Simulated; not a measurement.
A thermal frame of free sheet of monolayer 1T PtS2, cell Pt16S32, with vacuum along z, from MD with PBE at 300 K. Method: PBE (plane waves, PAW).

| Property | Value |
|---|---|
| plane-wave cutoff | 420 eV |
| k-points | Γ only |
| Fermi-Dirac width | 0.050 eV |
| spin | not polarised; no spin-orbit coupling |

A check of the k-sampling: on the last frame of the same run a denser mesh moved the PBE forces by 0.026 eV/Å rms and the free energy by -13 meV/atom.

```xyz
48
Lattice="14.3014 0.0000 0.0000 -7.1507 12.3854 0.0000 0.0000 0.0000 15.4561" Properties=species:S:1:pos:R:3 pbc="T T T"
S      0.0995     2.3508     8.9148
S      1.9029     1.3110     6.4051
Pt     0.0902     0.2184     7.7344
S     -1.6349     5.3708     8.8842
S      0.1228     4.3376     6.2900
Pt    -1.7001     3.2842     7.6146
S     -3.5243     8.5678     8.9173
S     -1.6070     7.3911     6.4710
Pt    -3.4902     6.4456     7.6360
S     -5.2350    11.5730     8.8173
S     -3.4245    10.4275     6.2954
Pt    -5.2677     9.4954     7.6514
S      3.7510     2.3473     8.7239
S      5.4760     1.4019     6.3550
Pt     3.7159     0.2750     7.4425
S      2.0015     5.3189     8.8615
S      3.7278     4.4054     6.1888
Pt     1.9472     3.3616     7.6370
S      0.1617     8.5308     9.0089
S      1.7893     7.5293     6.2877
Pt     0.1430     6.4045     7.7561
S     -1.6663    11.6493     8.8811
S      0.1146    10.5745     6.4444
Pt    -1.6782     9.5194     7.7258
S      7.2929     2.3871     8.7895
S      9.0911     1.2619     6.2794
Pt     7.2485     0.2425     7.6516
S      5.3788     5.5476     8.8719
S      7.4103     4.4147     6.4775
Pt     5.5053     3.4003     7.5663
S      3.6189     8.4514     8.8113
S      5.5068     7.5491     6.4406
Pt     3.7109     6.4321     7.5670
S      1.9339    11.6501     8.8698
S      3.6052    10.5787     6.3926
Pt     1.8957     9.4815     7.6102
S     10.8969     2.3348     8.8406
S     12.7632     1.2932     6.3584
Pt    10.8799     0.2668     7.5638
S      9.1243     5.3775     8.9219
S     10.8516     4.3584     6.4123
Pt     9.0889     3.3957     7.6248
S      7.2304     8.5275     8.8970
S      9.0078     7.5132     6.4551
Pt     7.3076     6.5364     7.7184
S      5.4785    11.6003     8.9402
S      7.1954    10.6681     6.3467
Pt     5.3568     9.6317     7.7333
```

Q: Give the forces on all atoms (eV/Å), the Kohn-Sham gap at the supercell's Γ point.

A: 
| atom | Fx Fy Fz |
|---|---|
| S1 | 0.374 -0.200 -0.199 |
| S2 | -0.676 -0.168 -0.343 |
| Pt3 | 0.904 0.974 -1.007 |
| S4 | -0.599 -0.149 0.095 |
| S5 | 0.075 0.392 1.272 |
| Pt6 | 1.444 1.445 -0.320 |
| S7 | 0.354 -0.736 -0.168 |
| S8 | -0.314 0.689 0.372 |
| Pt9 | 1.068 -0.052 0.510 |
| S10 | 0.687 0.257 0.077 |
| S11 | -0.075 0.491 0.838 |
| Pt12 | -0.307 1.464 -0.724 |
| S13 | -0.136 -0.543 0.302 |
| S14 | 0.765 -0.811 -0.318 |
| Pt15 | -0.167 -0.699 1.813 |
| S16 | -0.170 0.987 0.056 |
| S17 | -0.171 -0.125 1.209 |
| Pt18 | -0.600 -0.542 -1.303 |
| S19 | -0.257 -0.446 -0.643 |
| S20 | 0.395 -0.850 0.864 |
| Pt21 | 0.152 -0.015 -1.286 |
| S22 | -0.517 -0.080 -0.552 |
| S23 | -0.420 -0.222 0.146 |
| Pt24 | 0.299 -0.017 -0.624 |
| S25 | -0.303 -0.361 0.482 |
| S26 | -0.285 0.248 0.825 |
| Pt27 | 0.671 0.857 -0.857 |
| S28 | 0.972 -0.982 -0.046 |
| S29 | -1.213 0.905 -0.774 |
| Pt30 | 0.231 0.699 0.149 |
| S31 | 0.154 0.005 0.542 |
| S32 | 0.061 0.152 -0.023 |
| Pt33 | -0.989 0.588 -0.842 |
| S34 | 0.083 -0.282 -0.400 |
| S35 | 0.563 -0.014 -0.073 |
| Pt36 | -0.670 1.342 0.648 |
| S37 | -0.466 -0.668 0.130 |
| S38 | -0.824 -0.473 0.300 |
| Pt39 | -0.485 0.027 0.619 |
| S40 | -0.418 0.493 -0.090 |
| S41 | 0.201 0.441 -0.294 |
| Pt42 | 0.433 -1.355 0.325 |
| S43 | -0.114 0.813 0.400 |
| S44 | 0.477 -0.572 -0.362 |
| Pt45 | -0.981 -1.401 -0.283 |
| S46 | -0.728 0.710 -0.011 |
| S47 | -0.008 -0.713 0.982 |
| Pt48 | 1.533 -1.506 -1.415 |
- Kohn-Sham gap at the supercell's Γ point: 1.51 eV
